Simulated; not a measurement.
A stack in vacuum: 3 layers of PbI2, started at antiparallel, no shift (PbI2 octahedral (1T); facing I atop I, which symmetry holds and which is mostly a maximum against sliding).

Computed with PBE+D3(BJ) (plane waves to 420 eV, PAW). Scalar-relativistic, without spin–orbit coupling; with elements this heavy it can move edges by tenths of an eV. Its k-point mesh 9×9×1, Fermi–Dirac width 0.01 eV. A dipole correction is on.

Problem. Predict its spacing and gap.

Solution. 
```
Property                                                                                                      Result
---------------------------------------------------------------------  ---------------------------------------------
gap between facing atomic planes                                                                        4.06, 4.06 Å
step of the vacuum level across the stack (top less bottom)                                                  0.00 eV
PBE gap over the mesh and listed points off it                         2.38 eV, indirect (lowest direct gap 2.54 eV)
valence and conduction edges under the vacuum level of the lower face                               6.18 and 3.80 eV
```
